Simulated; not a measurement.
Starting geometry of a relaxation of a model of amorphous Si₂₇O₂₄N₂₀, as a machine-learned potential (CHGNet) left it. It is a model cell: composition and starting density were chosen by hand, and all elements were melted together.

```yaml
crystal:
  lattice:
    - [9.55099, 0.00000, 0.00000]
    - [0.00000, 9.55099, 0.00000]
    - [0.00000, 0.00000, 9.55099]
  atoms:
    - { symbol: Si, position: [0.03828, 0.97947, 0.04923] }
    - { symbol: Si, position: [0.45415, 0.43835, 0.55964] }
    - { symbol: Si, position: [0.98825, 0.63786, 0.74632] }
    - { symbol: Si, position: [0.64664, 0.87933, 0.70294] }
    - { symbol: Si, position: [0.31227, 0.87398, 0.38463] }
    - { symbol: Si, position: [0.60746, 0.80297, 0.36416] }
    - { symbol: Si, position: [0.46568, 0.69279, 0.87742] }
    - { symbol: Si, position: [0.75534, 0.02051, 0.20390] }
    - { symbol: Si, position: [0.16638, 0.07119, 0.51877] }
    - { symbol: Si, position: [0.62214, 0.12257, 0.88447] }
    - { symbol: Si, position: [0.54842, 0.22462, 0.10426] }
    - { symbol: Si, position: [0.26142, 0.11728, 0.21975] }
    - { symbol: Si, position: [0.20002, 0.40293, 0.11428] }
    - { symbol: Si, position: [0.91666, 0.48839, 0.03237] }
    - { symbol: Si, position: [0.40752, 0.64244, 0.18368] }
    - { symbol: Si, position: [0.68116, 0.51297, 0.23629] }
    - { symbol: Si, position: [0.55906, 0.21723, 0.34422] }
    - { symbol: Si, position: [0.91162, 0.22034, 0.87423] }
    - { symbol: Si, position: [0.20793, 0.74451, 0.68643] }
    - { symbol: Si, position: [0.91064, 0.50804, 0.47448] }
    - { symbol: Si, position: [0.39209, 0.37506, 0.87408] }
    - { symbol: Si, position: [0.68968, 0.64347, 0.64344] }
    - { symbol: Si, position: [0.21423, 0.62963, 0.41684] }
    - { symbol: Si, position: [0.96645, 0.96509, 0.74013] }
    - { symbol: Si, position: [0.01719, 0.25383, 0.59725] }
    - { symbol: Si, position: [0.33785, 0.22489, 0.59465] }
    - { symbol: Si, position: [0.23669, 0.82413, 0.09526] }
    - { symbol: O, position: [0.34653, 0.52972, 0.46205] }
    - { symbol: O, position: [0.00170, 0.30806, 0.75827] }
    - { symbol: O, position: [0.75415, 0.20076, 0.80766] }
    - { symbol: O, position: [0.33782, 0.48570, 0.17333] }
    - { symbol: O, position: [0.07050, 0.80409, 0.04532] }
    - { symbol: O, position: [0.60407, 0.50411, 0.59868] }
    - { symbol: O, position: [0.30760, 0.05627, 0.62715] }
    - { symbol: O, position: [0.73517, 0.85925, 0.25922] }
    - { symbol: O, position: [0.92519, 0.02861, 0.16888] }
    - { symbol: O, position: [0.46891, 0.52417, 0.90341] }
    - { symbol: O, position: [0.80369, 0.93304, 0.72684] }
    - { symbol: O, position: [0.77338, 0.55077, 0.09702] }
    - { symbol: O, position: [0.90476, 0.33939, 0.50264] }
    - { symbol: O, position: [0.16592, 0.26088, 0.20145] }
    - { symbol: O, position: [0.14589, 0.58020, 0.69941] }
    - { symbol: O, position: [0.90118, 0.31844, 0.01223] }
    - { symbol: O, position: [0.06243, 0.50447, 0.12115] }
    - { symbol: O, position: [0.93142, 0.57479, 0.88937] }
    - { symbol: O, position: [0.79408, 0.54015, 0.36042] }
    - { symbol: O, position: [0.35349, 0.76158, 0.76736] }
    - { symbol: O, position: [0.23932, 0.36439, 0.95207] }
    - { symbol: O, position: [0.70119, 0.11595, 0.34090] }
    - { symbol: O, position: [0.06465, 0.55385, 0.41258] }
    - { symbol: O, position: [0.55483, 0.00547, 0.77553] }
    - { symbol: N, position: [0.49991, 0.24671, 0.93467] }
    - { symbol: N, position: [0.39270, 0.74888, 0.03590] }
    - { symbol: N, position: [0.61426, 0.34870, 0.22130] }
    - { symbol: N, position: [0.05133, 0.80971, 0.74729] }
    - { symbol: N, position: [0.56067, 0.64375, 0.27251] }
    - { symbol: N, position: [0.66361, 0.08427, 0.05894] }
    - { symbol: N, position: [0.17671, 0.25536, 0.51883] }
    - { symbol: N, position: [0.00677, 0.06760, 0.59845] }
    - { symbol: N, position: [0.26237, 0.73065, 0.26294] }
    - { symbol: N, position: [0.21758, 0.00469, 0.08606] }
    - { symbol: N, position: [0.43115, 0.16549, 0.22409] }
    - { symbol: N, position: [0.20139, 0.01353, 0.35691] }
    - { symbol: N, position: [0.37134, 0.36247, 0.70135] }
    - { symbol: N, position: [0.62665, 0.72527, 0.79929] }
    - { symbol: N, position: [0.86496, 0.60049, 0.62262] }
    - { symbol: N, position: [0.98734, 0.05860, 0.89618] }
    - { symbol: N, position: [0.48145, 0.27170, 0.49168] }
    - { symbol: N, position: [0.22801, 0.77973, 0.51485] }
    - { symbol: N, position: [0.47376, 0.91118, 0.35831] }
    - { symbol: N, position: [0.64830, 0.78847, 0.54324] }
```

Computed with PBE, scalar-relativistic without spin-orbit coupling (plane waves to 420 eV, PAW). Sampling: the zone centre alone; Fermi-Dirac width 0.02 eV; no spin polarisation. The cell may change its shape at fixed volume.

Bonds are counted up to Si-Si 2.60 Å, Si-O 1.90 Å, Si-N 2.04 Å, O-O 1.58 Å, O-N 1.64 Å, N-N 1.70 Å. Two cations that share two anions don't count as bonded, nor two that share one unless they lie closer than Si-Si 2.38 Å.

What does the relaxation do?

The energy falls by 7 meV/atom in 10 steps, and the largest force component goes from 0.71 to 0.007 eV/Å. Self-consistency was reached. Stress components of up to 5.5 GPa stay. Mean coordination at one set of cut-offs (metal atoms count anions alone where O, N, F or Cl are present): Si 4.00 to 4.00, O 2.00 to 2.00, N 3.00 to 3.00. A later run seeded with moments lost them.

Which 12 atoms move most, and how (Å, apart from the cell's own change and a common shift)?


```tsv
atom	dx	dy	dz
O47	-0.13	0.12	0.15
O37	-0.13	0.02	-0.17
O33	-0.14	0.08	-0.02
O34	-0.03	-0.14	-0.08
O51	-0.02	0.15	-0.05
O38	-0.05	-0.02	0.14
N64	-0.04	-0.13	-0.01
Si26	0.02	-0.13	0.00
O28	-0.06	-0.11	0.00
N65	-0.10	0.04	-0.07
O46	-0.06	-0.02	0.10
N69	0.10	-0.05	0.04
```
